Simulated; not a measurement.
# KBr: pressure 5 GPa

Consider KBr in the rock salt structure (space group Fm-3m, No. 225; a = 6.608 Å).

Perturbation: cell and atoms relaxed at a pressure of 5 GPa.

Calculations: Kohn–Sham DFT with the r2SCAN functional, run with PAW and 500 eV plane waves, no spin-orbit coupling. k-mesh 9×9×9 (Γ-centred); smearing 0.05 eV (Fermi–Dirac).

```tsv
quantity	base	changed	shift
density	2.74 g/cm³	3.32 g/cm³	+0.586 g/cm³
lattice parameter a	6.608 Å	6.195 Å	-0.413 Å
shortest interatomic distance	3.304 Å	3.097 Å	-0.207 Å
enthalpy H = E + PV relative to the base's energy	–	+1.01 eV/atom	–
band gap	5.07 eV	5.70 eV	+0.63 eV
gap character	direct at Γ	direct at Γ	–
width of the top valence band	0.53 eV	0.75 eV	+0.22 eV
electron mass	0.39 mₑ (at Γ)	0.35 mₑ (at Γ)	–
valley order (the lowest conduction-band minima on the path, energy above the VBM, named in the base's zone)	Γ 5.07 eV; X along ⟨100⟩ 6.36 eV	Γ 5.70 eV; X along ⟨100⟩ 6.05 eV	–
```

Cost of the whole job for the changed cell (relaxation, final SCF and bands): about 24 core-seconds (a rough figure).

Load acts through the strain it causes; cell and atoms are relaxed under it. Masses are band curvatures over ±0.01 Å⁻¹ around the edge. No phonon test of stability was made. No other phases were tried under pressure: real KBr takes the CsCl structure well below 5 GPa, so the compressed rock salt cell is hypothetical.
